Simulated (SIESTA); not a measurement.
```yaml
crystal:
  lattice:
    - [5.31046, 0.00000, 0.00000]
    - [0.00000, 3.43850, 0.00000]
    - [0.00000, 0.00000, 5.74995]
  atoms:
    - { symbol: Ni, position: [0.50554, 0.25000, 0.69073] }
    - { symbol: Ni, position: [0.49446, 0.75000, 0.30927] }
    - { symbol: Ni, position: [0.99446, 0.75000, 0.19073] }
    - { symbol: Ni, position: [0.00554, 0.25000, 0.80927] }
    - { symbol: Ge, position: [0.68966, 0.25000, 0.08698] }
    - { symbol: Ge, position: [0.31034, 0.75000, 0.91302] }
    - { symbol: Ge, position: [0.81034, 0.75000, 0.58698] }
    - { symbol: Ge, position: [0.18966, 0.25000, 0.41302] }
```

Level of theory: GGA PBE, numerical atomic orbitals DZP, PseudoDojo PBE standard norm-conserving potentials (rewritten from UPF to PSML) (SIESTA).

The set-up and first iterations of a SIESTA log for NiGe (Pnma, 8 atoms in the cell):

```
reinit: Reading from file input.fdf

reinit: System Name: NiGe
reinit: System Label: nige

coor:   Atomic-coordinates input format  =     Fractional

siesta: Atomic coordinates (Bohr) and species
siesta:      5.07326   1.62445   7.50536  1        1
siesta:      4.96206   4.87336   3.36048  1        2
siesta:      9.97972   4.87336   2.07244  1        3
siesta:      0.05560   1.62445   8.79340  1        4
siesta:      6.92096   1.62445   0.94511  2        5
siesta:      3.11436   4.87336   9.92073  2        6
siesta:      8.13202   4.87336   6.37803  2        7
siesta:      1.90330   1.62445   4.48781  2        8

siesta: System type = bulk

initatomlists: Number of atoms, orbitals, and projectors:      8   148   144

siesta: ******************** Simulation parameters ****************************
redata: Spin configuration                          = none
redata: Time-Reversal Symmetry                      = T
   [... lines left out ...]
diag: Parallel block-size                           = 64
diag: Parallel distribution                         =     1 x     1
diag: Used triangular part                          = Lower
diag: Absolute tolerance                            =  0.100E-15
diag: Orthogonalization factor                      =  0.100E-05
diag: Memory factor                                 =  1.0000

superc: Internal auxiliary supercell:     5 x     5 x     5  =     125
superc: Number of atoms, orbitals, and projectors:   1000  18500  18000

                        Begin FIRE opt. move =      0

superc: Internal auxiliary supercell:     5 x     5 x     5  =     125
superc: Number of atoms, orbitals, and projectors:   1000  18500  18000

outcell: Unit cell vectors (Ang):
        5.310463    0.000000    0.000000
        0.000000    3.438497    0.000000
        0.000000    0.000000    5.749955

outcell: Cell vector modules (Ang)   :    5.310463    3.438497    5.749955
outcell: Cell angles (23,13,12) (deg):     90.0000     90.0000     90.0000
outcell: Cell volume (Ang**3)        :    104.9942
new_DM -- step:     1
Initializing Density Matrix...

Attempting to read DM from file... Failed...
DM filled with atomic data:

InitMesh: MESH = 64 x 48 x 72 = 221184
InitMesh: Mesh cutoff (required, used) =   400.000   401.418 Ry

stepf: Methfessel-Paxton step function
       Using Hermite-Gauss polynomials of order  0
        iscf     Eharris(eV)        E_KS(eV)     FreeEng(eV)     dDmax    Ef(eV) dHmax(eV)
   scf:    1   -27837.175488   -27936.579695   -27936.585970  1.522087 -1.554900 22.829160
   scf:    2   -27994.196413   -27972.872121   -27972.878644  0.358874 -2.871456  8.521189
   scf:    3   -27979.179289   -27977.963766   -27977.968249  0.183023 -3.442039  2.205305
   scf:    4   -27978.238215   -27978.209999   -27978.214995  0.097418 -3.661263  0.893017
   scf:    5   -27978.329383   -27978.310168   -27978.315122  0.016842 -3.602809  0.164710
```

The run relaxes atoms and cell with FIRE in at most 40 steps, to forces below 0.02 eV/Å and stresses within 0.05 GPa.

Task: How does the run end?

Result: The relaxation ended unconverged, at its limit of 40 steps. The forces had come below their tolerance, but the largest stress component was still 0.077 GPa, above the 0.05 GPa allowed. The last structure is thus close to relaxed, but misses the criterion that was set. The log goes on:

```
   [... 3 lines left out ...]
   scf:    9   -27978.316851   -27978.316840   -27978.321828  0.000362 -3.609449  0.005618
   scf:   10   -27978.316843   -27978.316842   -27978.321830  0.000036 -3.609374  0.004047
   scf:   11   -27978.316843   -27978.316843   -27978.321831  0.000088 -3.609128  0.000377
   scf:   12   -27978.316843   -27978.316843   -27978.321831  0.000008 -3.609150  0.000320
SCF Convergence by DM+H criterion
max |DM_out - DM_in|         :     0.0000079860
max |H_out - H_in|      (eV) :     0.0003200236
SCF cycle converged after 12 iterations

Using DM_out to compute the final energy and forces

siesta: E_KS(eV) =           -27978.3168

siesta: E_KS - E_eggbox =    -27978.3168

siesta: Atomic forces (eV/Ang):
     1    0.184259    0.000000   -0.172731
     2   -0.184259    0.000000    0.172731
     3   -0.184259   -0.000000   -0.172731
     4    0.184259   -0.000000    0.172731
     5    0.085335    0.000000    0.110069
     6   -0.085335   -0.000000   -0.110069
     7   -0.085335   -0.000000    0.110069
     8    0.085335   -0.000000   -0.110069
   Tot    0.000000    0.000000    0.000000
   Max    0.184259
   Res    0.117746    sqrt( Sum f_i^2 / 3N )
   Max    0.184259    constrained

Stress tensor Voigt[x,y,z,yz,xz,xy] (kbar):     -107.23      -84.26      -90.56       -0.00        0.00       -0.00
   [... lines left out ...]
siesta: Pressure (static):         94.01849035  kBar
siesta: Pressure (total):         94.01849035  kBar
No target stress found, assuming hydrostatic MD.TargetPressure.
Target stress (kBar)
outcell: Cell volume (Ang**3)        :    110.8271
        iscf     Eharris(eV)        E_KS(eV)     FreeEng(eV)     dDmax    Ef(eV) dHmax(eV)
siesta: Pressure (static):         -0.54610084  kBar
siesta: Pressure (total):         -0.54610084  kBar
outcell: Cell volume (Ang**3)        :    110.8271
siesta: FreeEng =    -27978.503789
   [... lines left out ...]

siesta: Constrained stress tensor (static) (eV/Ang**3):
siesta:     0.000480   -0.000000    0.000000
siesta:    -0.000000    0.000124   -0.000000
siesta:     0.000000   -0.000000    0.000418

siesta: Cell volume =        110.827114 Ang**3

siesta: Pressure (static):
siesta:                Solid            Molecule  Units
siesta:          -0.00000371         -0.00000344  Ry/Bohr**3
siesta:          -0.00034085         -0.00031574  eV/Ang**3
siesta:          -0.54610084         -0.50586419  kBar
```

The starting cell comes from a database of computed structures (which also holds hypothetical and non-ambient phases and stackings), without a prior relaxation at this level. Its lattice was rescaled by a random factor within 2.5 % of one. Values carry the incompleteness of an atom-centred basis.

The run was DFT, GGA PBE, numerical atomic orbitals DZP, PseudoDojo PBE standard norm-conserving potentials (rewritten from UPF to PSML). Main settings of its input:

XC.functional: GGA
XC.authors: PBE
potentials: PseudoDojo PBE standard
PAO.BasisSize: DZP
PAO.EnergyShift: 0.01 Ry
MeshCutoff: 400 Ry
kgrid.MonkhorstPack: 4 5 3
OccupationFunction: MP
OccupationMPOrder: 0
ElectronicTemperature: 580.23 K
MaxSCFIterations: 150
SCF.Mixer.Method: Broyden
